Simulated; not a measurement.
CsSnI3: response to strain

The reference is CsSnI3 in the cubic perovskite structure (space group Pm-3m, No. 221; a = 6.0305 Å). Axes: x, y, z lie along the cube axes.

Strains are applied to the cell and any free atomic positions relax.

Method: DFT with LDA, PAW potentials and a 420 eV plane-wave cutoff, no spin-orbit coupling.

Notes on the quantities. energy relative to the base: free energy F; pressure: mean of the normal stresses, compression positive.

```tsv
case	volume per atom	energy relative to the base	pressure
base	43.86 Å³	0 meV/atom	0.0 GPa
uniaxial strain ε_zz = +0.60 %	44.13 Å³	+0.2 meV/atom	-0.1 GPa
uniaxial strain ε_zz = +1.20 %	44.39 Å³	+1.0 meV/atom	-0.2 GPa
uniaxial strain ε_zz = +1.80 %	44.65 Å³	+2.2 meV/atom	-0.3 GPa
uniaxial strain ε_zz = +2.40 %	44.92 Å³	+3.7 meV/atom	-0.4 GPa
uniaxial strain ε_zz = +3.00 %	45.18 Å³	+5.7 meV/atom	-0.5 GPa
```

Whether these cells are dynamically stable was not tested. All final runs are without spin polarisation. Many cubic perovskites are stable only at high temperature; tilts and polar distortions were not tested.
